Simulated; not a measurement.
Take BN in the zinc blende structure (space group F-43m, No. 216; a = 3.605 Å) as the base.

The change: Bi takes the place of N on all its sites; the structure is relaxed again.

Levels (PAW, earlier PAW set): PBEsol (420 eV, no spin-orbit coupling); r2SCAN (500 eV, no spin-orbit coupling); HSE06 (420 eV, spin-orbit coupling left out); PBEsol+SOC (420 eV, with spin-orbit coupling); HSE06+SOC (420 eV, spin-orbit coupling included).

At the geometry relaxed with PBEsol, these levels gave the following band gaps, in shuffled order: (a) 0.75 eV, (b) 0.43 eV, (c) 0.24 eV, (d) 1.00 eV, (e) 0.52 eV.

Q: Match each gap to its level.

A: (a) HSE06+SOC; (b) PBEsol; (c) PBEsol+SOC; (d) HSE06; (e) r2SCAN.

Single points use the geometry relaxed with PBEsol. The spin-orbit shifts are approximate. With Bi present, leaving out spin-orbit coupling can change the band edges. No phonon test of stability was made. As relaxed here, BiB is a hypothetical phase, not in the database extracts checked. The zero or small gap of BiB can change with the level of theory.
